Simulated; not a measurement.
Electronic density of states of amorphous alumina (Al₇₂O₁₀₈), density 2.88 g/cm³, on a 2×2×2 Γ-centred mesh with a Gaussian width of 0.1 eV; energies count from the Fermi level, whose place inside the gap is arbitrary. Cell and mesh are small, so fine structure isn't converged. These are PBE, scalar-relativistic without spin-orbit coupling (plane waves to 420 eV, PAW) values and carry that method's errors. Sampling: a 2×2×2 Γ-centred mesh; Fermi-Dirac width 0.02 eV; no spin polarisation. At PBE the levels at the filled edge of the gap are localised (band-tail or defect states), and the nearest spread-out levels lie 4.0 eV apart at the zone centre.

A CHGNet melt-quench gave the starting glass, which DFT then relaxed. O atoms were pushed apart under 1.9 Å during the dynamics, to hinder bonds among them. The hot cell started wider than the set density and was brought back towards it in steps. It is the lowest in DFT energy of 4 quenches. It is a model cell: composition and starting density were chosen by hand, and all elements were melted together. No dispersion term was used. Its density started from a set value of 2.88 and ended at 2.88 g/cm³. The simulated quench (nominally 280 K/ps over its main leg) is rapid and tends to freeze in more defects than a deposited or slowly cooled glass has. Values belong to this one cell and scatter from quench to quench. The volume was held where the preparation left it and the shape relaxed, at a PBE pressure of 0.2 GPa.

(E - EF (eV), states/(eV atom)): (-12.00, 0.00); (-11.90, 0.00); (-11.80, 0.00); (-11.70, 0.00); (-11.60, 0.00); (-11.50, 0.00); (-11.40, 0.00); (-11.30, 0.00); (-11.20, 0.00); (-11.10, 0.00); (-11.00, 0.00); (-10.90, 0.00); (-10.80, 0.00); (-10.70, 0.00); (-10.60, 0.00); (-10.50, 0.00); (-10.40, 0.00); (-10.30, 0.00); (-10.20, 0.00); (-10.10, 0.00); (-10.00, 0.00); (-9.90, 0.00); (-9.80, 0.00); (-9.70, 0.00); (-9.60, 0.00); (-9.50, 0.00); (-9.40, 0.00); (-9.30, 0.00); (-9.20, 0.00); (-9.10, 0.00); (-9.00, 0.00); (-8.90, 0.00); (-8.80, 0.04); (-8.70, 0.12); (-8.60, 0.14); (-8.50, 0.16); (-8.40, 0.20); (-8.30, 0.26); (-8.20, 0.29); (-8.10, 0.29); (-8.00, 0.31); (-7.90, 0.36); (-7.80, 0.39); (-7.70, 0.41); (-7.60, 0.39); (-7.50, 0.38); (-7.40, 0.41); (-7.30, 0.42); (-7.20, 0.42); (-7.10, 0.41); (-7.00, 0.40); (-6.90, 0.40); (-6.80, 0.40); (-6.70, 0.39); (-6.60, 0.44); (-6.50, 0.48); (-6.40, 0.50); (-6.30, 0.51); (-6.20, 0.52); (-6.10, 0.53); (-6.00, 0.57); (-5.90, 0.57); (-5.80, 0.58); (-5.70, 0.56); (-5.60, 0.54); (-5.50, 0.55); (-5.40, 0.59); (-5.30, 0.62); (-5.20, 0.61); (-5.10, 0.61); (-5.00, 0.61); (-4.90, 0.63); (-4.80, 0.65); (-4.70, 0.65); (-4.60, 0.64); (-4.50, 0.66); (-4.40, 0.70); (-4.30, 0.72); (-4.20, 0.74); (-4.10, 0.73); (-4.00, 0.71); (-3.90, 0.74); (-3.80, 0.76); (-3.70, 0.76); (-3.60, 0.77); (-3.50, 0.77); (-3.40, 0.72); (-3.30, 0.68); (-3.20, 0.67); (-3.10, 0.67); (-3.00, 0.64); (-2.90, 0.60); (-2.80, 0.61); (-2.70, 0.64); (-2.60, 0.58); (-2.50, 0.53); (-2.40, 0.55); (-2.30, 0.53); (-2.20, 0.43); (-2.10, 0.31); (-2.00, 0.25); (-1.90, 0.21); (-1.80, 0.17); (-1.70, 0.14); (-1.60, 0.06); (-1.50, 0.01); (-1.40, 0.00); (-1.30, 0.00); (-1.20, 0.00); (-1.10, 0.00); (-1.00, 0.00); (-0.90, 0.00); (-0.80, 0.00); (-0.70, 0.00); (-0.60, 0.00); (-0.50, 0.00); (-0.40, 0.00); (-0.30, 0.00); (-0.20, 0.00); (-0.10, 0.00); (0.00, 0.00); (0.10, 0.00); (0.20, 0.00); (0.30, 0.00); (0.40, 0.00); (0.50, 0.00); (0.60, 0.00); (0.70, 0.00); (0.80, 0.00); (0.90, 0.00); (1.00, 0.00); (1.10, 0.00); (1.20, 0.00); (1.30, 0.00); (1.40, 0.00); (1.50, 0.00); (1.60, 0.01); (1.70, 0.00); (1.80, 0.00); (1.90, 0.01); (2.00, 0.02); (2.10, 0.02); (2.20, 0.04); (2.30, 0.03); (2.40, 0.02); (2.50, 0.04); (2.60, 0.04); (2.70, 0.04); (2.80, 0.04); (2.90, 0.04); (3.00, 0.03); (3.10, 0.04); (3.20, 0.07); (3.30, 0.07); (3.40, 0.09); (3.50, 0.10); (3.60, 0.10); (3.70, 0.10); (3.80, 0.09); (3.90, 0.10); (4.00, 0.10); (4.10, 0.10); (4.20, 0.13); (4.30, 0.14); (4.40, 0.16); (4.50, 0.19); (4.60, 0.20); (4.70, 0.19); (4.80, 0.20); (4.90, 0.22); (5.00, 0.25); (5.10, 0.27); (5.20, 0.27); (5.30, 0.29); (5.40, 0.31); (5.50, 0.30); (5.60, 0.31); (5.70, 0.34); (5.80, 0.35); (5.90, 0.37); (6.00, 0.37)

The level gap on this mesh is 3.28 eV; the broadening fills part of it in the curve.
